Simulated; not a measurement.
## ZrH2 (I4/mmm, No. 139)

The numbers are results of PBE-D4 (plane waves, PAW), not measurements.

Run with plane-wave cutoff 500 eV, 16×16×16 k mesh, Fermi–Dirac smearing 0.05 eV, scalar-relativistic PAW data made under PBE.

Cell (relaxed at this level):

```cif
data_H2Zr
_chemical_formula_sum 'Zr1 H2'
_space_group_name_H-M_alt 'P 1'
_space_group_IT_number 1
_cell_length_a 3.31070
_cell_length_b 3.31070
_cell_length_c 3.31070
_cell_angle_alpha 115.915
_cell_angle_beta 115.915
_cell_angle_gamma 97.234
loop_
_space_group_symop_operation_xyz
  'x, y, z'
loop_
_atom_site_label
_atom_site_type_symbol
_atom_site_fract_x
_atom_site_fract_y
_atom_site_fract_z
_atom_site_occupancy
Zr1 Zr 0.00000 0.00000 0.00000 1
H1 H 0.75000 0.25000 0.50000 1
H2 H 0.25000 0.75000 0.50000 1
```

| Item | Value |
|---|---|
| band gap | none |

Note: the relaxation could not lower the start's symmetry, so the cell can be a saddle point above a distorted one.

Spin–orbit coupling is not included.

Static lattice: no zero-point or thermal effects.

The program is a quantum-chemistry and plane-wave code.
